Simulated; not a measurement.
# How far PBE and PBEsol part for MgO, electrons 2.0×10^22 cm⁻³

Start from MgO in the rock salt structure (space group Fm-3m, No. 225; a = 4.254 Å).

(Cell as relaxed with PBE.)

Levels (PAW): PBE (420 eV, no spin-orbit coupling); PBEsol (420 eV, no spin-orbit coupling).

Each level relaxes its own structure.

| base | PBE | PBEsol |
|---|---|---|
| volume per atom | 9.62 Å³ | 9.35 Å³ |
| lattice parameter a | 4.254 Å | 4.214 Å |
| band gap | 4.46 eV | 4.62 eV |

Now apply this change: electron doping at 2.0×10^22 cm⁻³ (0.385 per primitive cell in PBE, 0.374 in PBEsol's smaller cell), with a uniform compensating background at fixed cell and a 300 K Fermi–Dirac width.

```json
[
 {"quantity": "Fermi level relative to the doped band's edge (positive inside the band; to 0.05 eV)", "PBE": "+3.45 eV", "PBEsol": "[?]"},
 {"quantity": "gap between the host's bands", "PBE": "4.05 eV", "PBEsol": "[?]"},
 {"quantity": "shift of the gap caused by the change", "PBE": "-0.41 eV", "PBEsol": "[?]"},
 {"quantity": "gap character", "PBE": "direct at Γ", "PBEsol": "[?]"}
]
```

Predict the PBEsol column.


- Fermi level relative to the doped band's edge (positive inside the band; to 0.05 eV), PBEsol: +3.35 eV
- gap between the host's bands, PBEsol: 4.28 eV
- shift of the gap caused by the change, PBEsol: -0.34 eV
- gap character, PBEsol: direct at Γ

PBE's Fermi level from band edge lies 0.10 eV above PBEsol's; PBE's gap between the host's bands lies 0.22 eV below PBEsol's; PBE's shift of the gap caused by the change lies 0.06 eV below PBEsol's; the two agree on the gap character. Neither level is exact; PBEsol is the comparison here, not a measurement.

Carriers are added with a uniform compensating background; total energy and stress of such cells depend on the potential's zero and are not compared. Each relaxation kept the symmetry of its starting cell; stability was not tested.
